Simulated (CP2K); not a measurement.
**Short convergence ladders for a (100) slab of RbHO (cut from a parent of space group no. 11; 6 atoms in the cell)**

```yaml
crystal:
  lattice:
    - [4.13542, 0.00000, 0.00000]
    - [0.00000, 5.92270, 0.00000]
    - [0.00000, 0.00000, 17.84708]
  atoms:
    - { symbol: Rb, position: [0.25000, 0.83002, 0.53910] }
    - { symbol: Rb, position: [0.75000, 0.31289, 0.46090] }
    - { symbol: H, position: [0.25000, 0.41190, 0.60778] }
    - { symbol: H, position: [0.75000, 0.73102, 0.39222] }
    - { symbol: O, position: [0.25000, 0.28494, 0.57421] }
    - { symbol: O, position: [0.75000, 0.85797, 0.42578] }
```

Base method: PBEsol, GPW, DZVP-MOLOPT-SR-GTH basis, GTH-PBE potentials (GTH_POTENTIALS) run with CP2K.

Base settings: CUTOFF = 500 Ry; REL_CUTOFF = 50 Ry; SMEAR/METHOD = FERMI_DIRAC; ELECTRONIC_TEMPERATURE = 580.23 K; KPOINTS/SCHEME = MONKHORST-PACK 3 2 1; GAMMA_CENTERED = T; XC_FUNCTIONAL = PBE:PBESOL; Rb/BASIS_SET = DZVP-MOLOPT-SR-GTH-q9; Rb/POTENTIAL = GTH-PBE-q9; H/BASIS_SET = DZVP-MOLOPT-SR-GTH-q1.

Core times come from one kind of shared machine, to one figure; runs under 30 s give none.

**The k-point mesh**

Moved along: GAMMA_CENTERED.

Only quantities that move along the ladder and can be compared are tabulated.

| KPOINTS/SCHEME | free energy less the last step's (meV/atom) | largest difference of a force vector from the last step's (eV/Å) |
|---|---|---|
| MONKHORST-PACK 2 1 1 | 84.90 | 0.642 |
| MONKHORST-PACK 2 2 1 | 3.58 | 0.029 |
| MONKHORST-PACK 3 2 1 | 1.06 | 0.018 |
| MONKHORST-PACK 4 3 1 | 0.10 | 0.001 |
| MONKHORST-PACK 5 4 1 | 0.02 | 0.000 |
| MONKHORST-PACK 6 4 1 | 0.01 | 0.000 |
| MONKHORST-PACK 8 6 1 | 0.00 | 0.000 |
| MONKHORST-PACK 11 8 1 | 0.00 | 0.000 |
| MONKHORST-PACK 15 11 1 | 0.00 | 0.000 |

Coarsest KPOINTS/SCHEME that holds the free energy within 2 meV/atom of the last step, with all finer ones: MONKHORST-PACK 3 2 1; the step before is off by 3.6 meV/atom.

Coarsest KPOINTS/SCHEME that holds the forces within 0.005 eV/Å of the last step, with all finer ones: MONKHORST-PACK 4 3 1; the step before is off by 0.018 eV/Å.

**The cutoff of the density grid**

The mesh stays at the base's, so the ladder's end is converged at best in this setting alone.

Only quantities that move along the ladder and can be compared are tabulated; the gap is left out on so coarse a mesh.

| CUTOFF | free energy less the last step's (meV/atom) | largest difference of a force vector from the last step's (eV/Å) | core time / last (rough) |
|---|---|---|---|
| 300 Ry | -1.29 | 0.147 | 0.2 |
| 420 Ry | 0.16 | 0.023 | 0.2 |
| 500 Ry | 0.05 | 0.048 | 0.3 |
| 600 Ry | -0.32 | 0.061 | 0.3 |
| 750 Ry | -0.02 | 0.049 | 0.7 |
| 1000 Ry | 0.00 | 0.000 | 1 |

Coarsest CUTOFF that holds the forces within 0.02 eV/Å: not settled: the last two steps still differ by 0.049 eV/Å, over half the tolerance, so the ladder does not show it.

Coarsest CUTOFF that holds the free energy within 0.5 meV/atom of the last step, with all finer ones: 420 Ry, at about 0.2 of the last step's time; the step before is off by 1.3 meV/atom.

**The vacuum**

The mesh stays at the base's, so the ladder's end is converged at best in this setting alone.

Only quantities that move along the ladder and can be compared are tabulated; forces are left out, as grid noise moves with the cell; the gap is left out on so coarse a mesh.

| vacuum between outermost atoms (Å) | free energy less the last step's (meV/atom) |
|---|---|
| 3.0 | -9.99 |
| 7.0 | -0.13 |
| 10.0 | -0.06 |
| 14.0 | 0.00 |

Smallest vacuum between outermost atoms (Å) that holds the free energy within 0.5 meV/atom of the last step, with all finer ones: 7.0; the step before is off by 10.0 meV/atom.

On the base run: the starting cell comes from a database of computed structures (which also holds hypothetical and non-ambient phases and stackings), without a prior relaxation at this level. The slab is cut from that crystal, and its faces are unrelaxed. Its lattice was rescaled by up to half a per cent. Spin polarisation is off, though cut faces can carry moments; a gap of a slab can lie between surface states. Values carry the incompleteness of an atom-centred basis. The potentials were made for another functional than the one used. In the base run, forces exceed 1 eV/Å.

Left out of this page: 6 runs of the series unsound by tests on forces, stress, charge or solver warnings; 1 run of the series outside the window shown, repeating another row's setting, or not comparable.
